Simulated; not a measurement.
**By hand: surface energy of the Ir(110) slab, the mean of its two faces**

This concerns the surface energy of the Ir(110) slab, the mean of its two faces. Reaction: 12 Ir (fcc) → cell A.

A: a slab of Ir (fcc, Fm-3m) cut along (110), 12 atoms, rectangular cell of 3.87 × 2.74 Å (10.6 Å²), symmetry Pmmn, 14.8 Å thick under 16 Å of vacuum, in-plane vectors held at the crystal's; planes from bottom to top: Ir × 12; all atoms within 0.5 Å of the crystal's sites, so no reconstruction; spin state with PBE: run without spin.

The program with PAW potentials; structures come from PBE relaxations, nuclei static, no net charge. The program runs with its default PAW set. Other levels take these structures. The lattices are those relaxed with PBE, so at other levels the solids can be strained. A dispersion term (D3(BJ), or D4 for r2SCAN) was computed beside these levels and is taken off wherever the name lacks it. The runs are scalar-relativistic, without spin-orbit coupling.

Total energies of the cells in eV, at zero smearing width. They compare only within one column; the weights balance every element.

| cell | atoms | weight | r2SCAN |
|---|---|---|---|
| A: Ir(110) slab | 12 | +1 | -143380.39469 |
| Ir (fcc) | 1 | −12 | -11948.71620 |

r2SCAN: (-143380.39469) − 12 × (-11948.71620) = 4.1997 eV; dividing by 2 × 10.600 Å² and converting at 16.022 J/m² per eV/Å² gives 3.17 J/m².
